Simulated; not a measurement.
(CdS)2/(CdSe)6 rock salt (001) superlattice on BaO (CdS and CdSe held in this type, which need not be the stable form)

A (001) superlattice of 2 layers of CdS and 6 of CdSe (both in the rock salt type), in-plane lattice that of BaO; the cell holds Cd8S2Se6 (CdS and CdSe held in this type, which need not be the stable form).

Method: PBE (plane waves to 420 eV, PAW). Spin–orbit coupling is left out; PBE gaps are too small against experiment. Its k-point mesh 8×8×2, Fermi–Dirac width 0.01 eV.

```
Quantity                                                                                                                                          Value
-----------------------------------------------------------------------  ------------------------------------------------------------------------------
period                                                                                                                                          23.07 Å
in-plane lattice vector                                                                                                                         3.941 Å
strain of bulk CdS held on this lattice, in plane and along the normal                                                            +1.43 %, then -1.15 %
strain of bulk CdSe held on this lattice, in plane and along the normal                                                           -2.85 %, then +2.31 %
PBE gap of the superlattice over the mesh and listed points off it       closed, bands overlapping by 0.5 eV, a closing that PBE's small gaps can cause
```

```
CELL_PARAMETERS angstrom
      3.94120     0.00000     0.00000
      0.00000     3.94120     0.00000
      0.00000     0.00000    23.06637
ATOMIC_POSITIONS crystal
  Cd 0.00000 0.00000 0.00146
  S  0.50000 0.50000 0.99984
  Cd 0.50000 0.50000 0.11689
  S  0.00000 0.00000 0.11850
  Cd 0.00000 0.00000 0.23911
  Se 0.50000 0.50000 0.24144
  Cd 0.50000 0.50000 0.36868
  Se 0.00000 0.00000 0.36788
  Cd 0.00000 0.00000 0.49512
  Se 0.50000 0.50000 0.49570
  Cd 0.50000 0.50000 0.62322
  Se 0.00000 0.00000 0.62264
  Cd 0.00000 0.00000 0.74966
  Se 0.50000 0.50000 0.75046
  Cd 0.50000 0.50000 0.87923
  Se 0.00000 0.00000 0.87690
```
